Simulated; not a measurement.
# Worked example: self-consistent single point of the (001) slab of LiCl (cut from a parent of space group no. 225; 8 atoms in the cell) in the unnamed code

Method of the run: PBEsol, default PAW files made with PBE (plane waves; the unnamed code).

This input was run:

Unnamed-code input:
```yaml
# LiCl
crystal:
  lattice:
    - [3.645432, 0.000000, 0.000000]
    - [-3.645432, 3.645432, 0.000000]
    - [0.000000, 0.000000, 21.733098]
  atoms:
    - { symbol: Cl, position: [0.000000, 0.500000, 0.440696] }
    - { symbol: Cl, position: [0.000000, 0.000000, 0.322089] }
    - { symbol: Cl, position: [0.000000, 0.500000, 0.677911] }
    - { symbol: Cl, position: [0.000000, 0.000000, 0.559304] }
    - { symbol: Li, position: [0.000000, 0.000000, 0.440696] }
    - { symbol: Li, position: [0.000000, 0.500000, 0.322089] }
    - { symbol: Li, position: [0.000000, 0.000000, 0.677911] }
    - { symbol: Li, position: [0.000000, 0.500000, 0.559304] }
basis:
  ecutwfc: 30.9 Ry
kpoints:
  mp_grid: { grid: [9, 9, 1] }
hamiltonian:
  xc: pbesol
  pseudopotentials: { kind: paw }
scf:
  occupations: { method: fermi_dirac, width: 0.0037 Ry }
output:
  forces: true
  eigenvalues: true
  stress: true
```

Output, abridged:

```
WARN dft: RAYON_NUM_THREADS=1 ignored (pool sized by the plan → 1); use --threads N
Pseudopotentials: kind: paw
Pseudopotential: Cl, paw, valence charge 7
Pseudopotential: Li, paw, valence charge 3
Crystal: 8 atoms, lattice volume = 288.815 Å³
Basis set: ecut = 420.4159175005146 eV, 5641 PW (Γ), exchange–correlation on 50×72×300 points (8 copies of the dense FFT grid, shifted against one another)
Bands: 28, of which v1, the nominal top of the filled ones, is band 20 counted from 1 (19 counted from 0)
Symmetry: 16 space group operations
Space group: P4/nmm (ITA 129), of the structure as read, at distance tolerance 6.6e-5 Å
k-points: 15 of 81
PAW frozen core: Cl, regenerated for the run's functional, and the local potential with it
Initial density: superposition of atomic densities (neutral atoms: chi_scale 0, normalization atom), corrected by the library's trained network
Initial wavefunctions: pseudopotential atomic-orbital guess
Eigensolver: davidson
Functional: x = pbesol(κ = 0.804, μ = 0.12345679012345678), c = pbesol(β = 0.046)
SCF iter   1: F=—  HF=-5069.523405 eV  |F-HF|=—  |Δ(HF+E_count)|=         —  Δρ=2.48e-3  dr2=2.51e-2  ethr=1.77e-3  ⟨swp⟩=11.4  Hψ=2642  notcnv=0  defer=2
all-band conjugate gradients solve this SCF's bands
preconditioner: auto → Resta (q_TF=auto, 1.962 Å⁻¹)
SCF iter   2: F=—  HF=-5069.514381 eV  |F-HF|=—  |Δ(HF+E_count)|=   9.02e-3  Δρ=9.52e-4  dr2=2.93e-3  ethr=6.27e-5  ⟨swp⟩=2.1  Hψ=783  notcnv=0  defer=43
SCF iter   3: F=—  HF=-5069.513742 eV  |F-HF|=—  |Δ(HF+E_count)|=   6.39e-4  Δρ=2.46e-4  dr2=1.18e-4  ethr=7.32e-6  ⟨swp⟩=2.0  Hψ=711  notcnv=0  defer=43
SCF iter   4: F=—  HF=-5069.513795 eV  |F-HF|=—  |Δ(HF+E_count)|=   5.32e-5  Δρ=5.40e-5  dr2=1.32e-5  ethr=2.96e-7  ⟨swp⟩=2.0  Hψ=569  notcnv=0  defer=43
SCF iter   5: F=—  HF=-5069.513582 eV  |F-HF|=—  |Δ(HF+E_count)|=   2.13e-4  Δρ=1.26e-5  dr2=6.22e-7  ethr=3.30e-8  ⟨swp⟩=2.0  Hψ=677  notcnv=0  defer=43
SCF iter   6: F=-5069.513582 eV  HF=-5069.513582 eV  |F-HF|=3.65e-9  |Δ(HF+E_count)|=   3.95e-7  Δρ=4.17e-6  dr2=5.12e-8  ethr=2.50e-10  ⟨swp⟩=13.6  Hψ=2164  notcnv=0
SCF 1 converged in 6 iterations: F = -5069.513582 eV  dr2 = 5.12e-8
SCF converged after 6 iterations
Free energy (F): -5069.513582 eV
Harris-Foulkes:  -5069.513582 eV  (|F-HF|=3.65e-9)
Internal energy: -5069.513582 eV  (E = F + TS)
E sigma→0 (E₀):  -5069.513582 eV
Fermi energy:    0.091176 eV
--- Per-component energies (eV) ---
  E_band       = -580.874991
  E_kinetic    = 729.982543
  E_local      = -12656.634656  (includes V_loc(G=0)·N_el)
  E_nonlocal   = -17.106221
  E_hartree    = 5970.513925
  E_xc         = -467.106826
  E_vxc        = -541.573665  (∫ρ·V_xc dr)
  E_paw        = -2645.954227  (= ΣΔE_a)
  E_vpaw       = -36.565246  (= ΣTr[D̂ρ^β])
  E_aug_tail   = 0.000395  (compensation charges beyond the density's cutoff)
  E_ewald      = 4016.477756
  E_core_change = 0.313728  (= ΣΔE_core)
  E_smearing   = -0.000000  (= −TS)
  E_closure    = -0.000000  (closes the sum)
  Σ components = -5069.513582   (vs F -5069.513582, Δ=0.00e0)
--- Forces (eV/Å), atoms counted from 1 ---
  atom   1  Cl     0.00000000     0.00000000    -0.01533389
  atom   2  Cl    -0.00000000     0.00000000    -0.16892449
  atom   3  Cl     0.00000000     0.00000000     0.16892449
  atom   4  Cl    -0.00000000     0.00000000     0.01533389
  atom   5  Li    -0.00000000    -0.00000000    -0.02644113
  atom   6  Li     0.00000000     0.00000000     0.34535865
  atom   7  Li     0.00000000     0.00000000    -0.34535865
  atom   8  Li     0.00000000    -0.00000000     0.02644113
  max |Σ_I F_I| component: 3.47e-18 eV/Å
--- Stress (GPa, compression-positive) ---
       -1.409160       0.000000       0.000000
        0.000000      -1.409160      -0.000000
        0.000000      -0.000000      -0.697170
  P = ⅓ Tr σ = -1.1718 GPa (-11.718 kbar)
  The stress holds the Pulay correction. Without it, at fixed plane waves, as pw.x and ABINIT print it: P = -1.1731 GPa
--- Band table (eV; the first three rows and the last of 15) ---
  k-point 0: bands = ["-45.9298", "-45.9298", "-45.4470", "-45.4452", "-15.8768", "-15.6702", "-15.4157", "-15.2226", "-5.2050", "-4.4373", "-3.6164", "-3.6164", "-3.5425", "-3.3646", "-3.3646", "-3.0240", "-3.0240", "-2.8705", "-2.7290", "-2.7290", [...]
  k-point 1: bands = ["-45.9297", "-45.9297", "-45.4469", "-45.4452", "-15.8398", "-15.6421", "-15.4006", "-15.2201", "-5.1470", "-4.4745", "-3.8230", "-3.7687", "-3.5624", "-3.3215", "-3.3210", "-3.3031", "-2.9969", "-2.8966", "-2.7841", "-2.7188", [...]
  k-point 2: bands = ["-45.9294", "-45.9294", "-45.4464", "-45.4450", "-15.7376", "-15.5669", "-15.3644", "-15.2209", "-5.0279", "-4.6731", "-4.2395", "-4.1681", "-3.6954", "-3.5262", "-3.4120", "-3.2032", "-2.9725", "-2.9301", "-2.8435", "-2.7031", [...]
  k-point 14: bands = ["-45.9281", "-45.9281", "-45.4444", "-45.4443", "-15.1817", "-15.1688", "-15.1117", "-15.1106", "-5.3270", "-5.2983", "-4.9592", "-4.9508", "-4.4662", "-4.4062", "-3.9523", "-3.8927", "-3.6838", "-3.6485", "-3.3540", [...]
```

The run converged in 6 iterations.

The starting cell has typed, rounded lattice constants, without a prior relaxation at this level. The slab is cut from that crystal, and its faces are unrelaxed. Its lattice was rescaled by up to half a per cent. Spin polarisation is off, though cut faces can carry moments; a gap of a slab can lie between surface states.
